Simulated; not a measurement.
The starting structures come from a database of crystals and need not be the phases stable at ambient conditions.

 Where the default PAW files enter, the runs use the earlier of the program's two default sets.

The decay constant κ of evanescent states in the gap governs leakage through a thin film.

```xyz
9
Lattice="7.6478 0.0000 0.0000 -3.8239 6.6232 0.0000 3.8239 2.2077 6.2444" Properties=species:S:1:pos:R:3 pbc="T T T"
Cs     3.8239     2.2077     1.5611
Cs     3.8239     6.6232     4.6833
Pt     0.0000     0.0000     0.0000
Br     0.0000     6.7930     4.8034
Br     7.6478     2.0379     1.4410
Br     5.5888     5.6042     1.4410
Br     2.0590     3.2267     4.8034
Br     5.5888     3.2267     4.8034
Br     2.0590     5.6042     1.4410
```

Space group of this cell: Fm-3m. The cell is taken as given.

Transport runs along the normal of the first two printed cell vectors, the (111) plane of the conventional cell.

No gap correction and no spin-orbit coupling; mid-gap values are interpolated between computed energies.

Problem. State the band gap and the smallest decay constant κ at mid-gap according to r2SCAN.

Solution. Gap 1.60 eV on a 6×6×6 mesh; κ = 0.294 1/Å, at (0.500, 0.000) of the in-plane reciprocal vectors. At the zone centre, at the nearest computed energy, the slowest state has κ = 0.31 1/Å.
